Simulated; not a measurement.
## InP, alloy series

Take InP in the zinc blende structure (space group F-43m, No. 216; a = 5.9070 Å) as the base.

The other end (x = 1) is AlIn in the zinc blende structure (space group F-43m, No. 216; a hypothetical phase, not in the database extracts checked): 31.04 Å³/atom, gap zero; this end may not be an ambient phase.

Al replaces a fraction x of P; each row is one arrangement (x, atoms in the cell, starting space group or random), fully relaxed.

All numbers come from plane-wave PAW DFT at the r2SCAN level (unnamed code 500 eV), spin-orbit coupling left out.

Notes on the quantities. deviation of the volume from the linear: Vegard-type) interpolation.

| variant | deviation of the volume from the linear | shortest interatomic distance |
|---|---|---|
| base | – | 2.558 Å |
| x(Al) = 0.25, 8 atoms, Amm2 | -0.3 % | 2.526 Å |
| x(Al) = 0.25, 8 atoms, R3m | -0.7 % | 2.520 Å |
| x(Al) = 0.5, 4 atoms, P-4m2 | ? | 2.526 Å |
| x(Al) = 0.667, 6 atoms, I-4m2 | -6.8 % | 2.503 Å |
| x(Al) = 0.75, 8 atoms, Cm | -15.1 % | 2.561 Å |

Question: What belongs in the blanks?

Answer: 
- x(Al) = 0.5, 4 atoms, P-4m2, deviation of the volume from the linear: -3.2 %

Each cell is one ordered arrangement of few atoms, which overstates ordering effects compared with a random alloy. Stability against distortions was not tested. All final runs are without spin polarisation. Under x(Al) = 0.5, 4 atoms, P-4m2, x(Al) = 0.667, 6 atoms, I-4m2 and x(Al) = 0.75, 8 atoms, Cm the cell changed shape so far that it is another structure.
